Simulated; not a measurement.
## Sn, response to strain

Base system: Sn (space group I4_1/amd, No. 141; relaxed with 0.1 eV smearing).

```
CELL_PARAMETERS angstrom
     -2.97474     2.97474     1.60684
      2.97474    -2.97474     1.60684
      2.97474     2.97474    -1.60684
ATOMIC_POSITIONS crystal
  Sn 0.75000 0.25000 0.50000
  Sn 0.00000 0.00000 0.00000
```

Cartesian axes are those of the cell as printed.

Strains are applied to the cell and any free atomic positions relax; under biaxial strain the out-of-plane vector relaxes too; under stress the whole cell relaxes.

Computed with PBE, spin-orbit coupling left out.

Notes on the quantities. pressure: mean of the normal stresses, compression positive.

| case | volume per atom | pressure |
|---|---|---|
| base | 28.44 Å³ | 0.0 GPa |
| biaxial strain −1.04 %, plane normal [001], relaxed out of plane | 28.06 Å³ | ___ |
| biaxial strain +0.86 %, plane normal [001], relaxed out of plane | 28.71 Å³ | -0.4 GPa |
| biaxial strain +3.88 %, plane normal [001], relaxed out of plane | 30.05 Å³ | ___ |
| isotropic strain +0.81 % | 29.13 Å³ | -1.1 GPa |
| isotropic strain +4.77 % | 32.70 Å³ | -4.7 GPa |
| uniaxial stress, 0.5 GPa compression along z | ___ | – |
| tensor shear ε_xz = +1.69 % | 28.43 Å³ | 0.0 GPa |

Problem. Complete the table.

Solution. 
- biaxial strain −1.04 %, plane normal [001], relaxed out of plane, pressure: 0.7 GPa
- biaxial strain +3.88 %, plane normal [001], relaxed out of plane, pressure: -2.1 GPa
- uniaxial stress, 0.5 GPa compression along z, volume per atom: 28.34 Å³

A biaxial case was relaxed in a doubled cell and then solved in the primitive one. Beyond what the load breaks, stability against distortions was not tested.
